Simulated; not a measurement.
# Effect of strain tensor (xx, yy, zz, yz, xz, xy) = (−1.40, −1.16, −1.15, −0.27, −1.21, +0.27) % on ZrSi2

The reference is ZrSi$_{2}$ (space group Cmcm, No. 63; a = 3.704 Å, b = 14.792 Å, c = 3.679 Å). Axes: x, y, z lie along a, b, c of the conventional cell.

The change: strain tensor (xx, yy, zz, yz, xz, xy) = (−1.40, −1.16, −1.15, −0.27, −1.21, +0.27) %; the atoms relax in the strained cell.

Level of theory: PBE, PAW, 420 eV (no spin-orbit coupling). k-mesh 13×13×13 (Γ-centred); smearing 0.05 eV (Fermi–Dirac).

- Volume per atom = 16.18 Å³ (base 16.80 Å³)
- Space group = P-1 (No. 2) (base Cmcm (No. 63))
- Shortest interatomic distance = 2.394 Å (base 2.420 Å)
- Energy relative to the base (free energy F) = +14 meV/atom
- Pressure (mean of the normal stresses, compression positive) = 5.3 GPa (base 0.0 GPa)
- Band gap = zero (base zero)
- Stress (xx, yy, zz, yz, xz, xy; compression positive) = (5.8, 4.4, 5.8, 0.6, 3.5, -0.7) GPa (rough)

Final structure:

```yaml
crystal:
  lattice:
    - [1.80632, -7.30529, -0.00244]
    - [1.84626, 7.31529, -0.04238]
    - [-0.04452, -0.00993, 3.63663]
  atoms:
    - { symbol: Si, position: [0.94683, 0.05389, 0.75016] }
    - { symbol: Si, position: [0.05317, 0.94611, 0.24984] }
    - { symbol: Si, position: [0.25016, 0.75049, 0.75034] }
    - { symbol: Si, position: [0.74984, 0.24951, 0.24966] }
    - { symbol: Zr, position: [0.60500, 0.39477, 0.75031] }
    - { symbol: Zr, position: [0.39500, 0.60523, 0.24969] }
```

Cost of the whole job for the changed cell (relaxation, final SCF and bands): around 15 core-minutes (rough).

Without a gap, meshes like the base's 13×13×13 leave anisotropic stresses uncertain by several tenths of a GPa, and small strain energies with them. Stability against distortions was not tested. The final runs are not spin-polarised.
